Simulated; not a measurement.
A 33-atom cell of Ir interstitial started as a split pair with Ir in fcc Ir, charge 0, off equilibrium (a step of a relaxation). Method: PBE, PAW (plane waves to 420 eV). 6×6×6 shifted k-points, no spin polarisation. The relaxation began from host sites. No random moves were made, so the site's symmetry is held. Other starts of this defect can end lower.

```
33
Lattice="7.742 0.000 0.000 0.000 7.742 0.000 0.000 0.000 7.742" Properties=species:S:1:pos:R:3 pbc="T T T"
Ir     0.000     1.877     1.877
Ir     2.024     0.000     2.191
Ir     2.024     2.191     0.000
Ir     0.000     0.000     3.871
Ir     0.000     1.877     5.865
Ir     2.024     0.000     5.551
Ir     1.915     1.988     3.871
Ir     0.000     3.871     0.000
Ir     0.000     5.865     1.877
Ir     1.915     3.871     1.988
Ir     2.024     5.551     0.000
Ir     0.000     3.871     3.871
Ir     0.000     5.865     5.865
Ir     1.915     3.871     5.755
Ir     1.915     5.755     3.871
Ir     3.871     0.000     0.000
Ir     3.871     1.955     1.955
Ir     5.718     0.000     2.191
Ir     5.718     2.191     0.000
Ir     3.871     0.000     3.871
Ir     3.871     1.955     5.787
Ir     5.718     0.000     5.551
Ir     5.827     1.988     3.871
Ir     3.871     3.871     0.000
Ir     3.871     5.787     1.955
Ir     5.827     3.871     1.988
Ir     5.718     5.551     0.000
Ir     3.871     3.871     3.871
Ir     3.871     5.787     5.787
Ir     5.827     3.871     5.755
Ir     5.827     5.755     3.871
Ir    -1.123     0.000     0.000
Ir     1.123     0.000     0.000
```

**Question.** Which atoms (counted from 1) feel the largest forces, and how much energy is released by the end of this relaxation?

**Answer.** 
| atom | Fx | Fy | Fz | size (eV/Å) |
|---|---|---|---|---|
| Ir32 | 1.45 | 0.00 | 0.00 | 1.45 |
| Ir33 | -1.45 | 0.00 | 0.00 | 1.45 |
| Ir13 | 0.00 | -0.28 | -0.28 | 0.40 |
| Ir1 | 0.00 | 0.28 | 0.28 | 0.40 |
| Ir9 | 0.00 | -0.28 | 0.28 | 0.40 |
| Ir5 | 0.00 | 0.28 | -0.28 | 0.40 |
Relaxation lowers the energy by 0.14 eV.
